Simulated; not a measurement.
**Response to strain in MgSe**

Consider MgSe in the rock salt structure (space group Fm-3m, No. 225; a = 5.4496 Å). Axes: x, y, z lie along the cube axes.

Strains are applied to the cell and any free atomic positions relax; under biaxial strain the out-of-plane vector relaxes too.

The values are results of PBEsol (PAW; 420 eV plane waves; no SOC), not measurements.

Notes on the quantities. energy relative to the base: free energy F.

```csv
"biaxial strain, plane normal [001], relaxed out of plane (%)",energy relative to the base (meV/atom)
-3,18.3
-2.5,12.4
-2,?
-1.5,4.3
-1,1.9
-0.5,0.5
0,0.0
```

Task: Fit ΔE = Aε² + Bε³ (ε in %) to the rows shown and predict the withheld row.

Result: Least squares on the printed values gives A = 1.78 and B = -0.082 meV/atom (largest residual 0.0 meV/atom); this predicts 7.8 meV/atom, and the run gives 7.8 meV/atom, in agreement.

Stability against distortions was not tested.
